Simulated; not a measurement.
# Defect calculation: Ga on the Ge site (Ga_Ge) in rutile GeO2

Computed with PBE, PAW (plane waves to 420 eV). A 2×2×3 supercell of 72 sites was used; the energies come from a 2×2×2 shifted sampling of its zone. Site at the start: the Ge site. Energies of charged states are corrected for periodic images (point charge plus alignment at distant sites). Dielectric constants: PBE linear response of the host. A cell of this size leaves errors of a few tenths of an eV.  Spin–orbit coupling is left out. Each state is the lowest found from its start.

```json
[
 {"charge": "+1*", "moment (μB)": "not spin-polarised", "largest move off a lattice site (Å)": "0.06", "image correction with alignment (eV)": "–"},
 {"charge": "0*", "moment (μB)": "0.9", "largest move off a lattice site (Å)": "0.06", "image correction with alignment (eV)": "–"},
 {"charge": "−1", "moment (μB)": "not spin-polarised", "largest move off a lattice site (Å)": "0.06", "image correction with alignment (eV)": "0.16"}
]
```

* At this level the carrier isn't localised at the defect: at charge +1 holes occupy the valence band; at charge 0 holes occupy the valence band. PBE tends to spread holes in oxides too widely, so this doesn't show that the acceptor is shallow, and this cell gives it no level.

Flagged in the runs: a host whose relaxation on this sampling wasn't shown to rest.

All states together cost roughly 70 core-minutes.
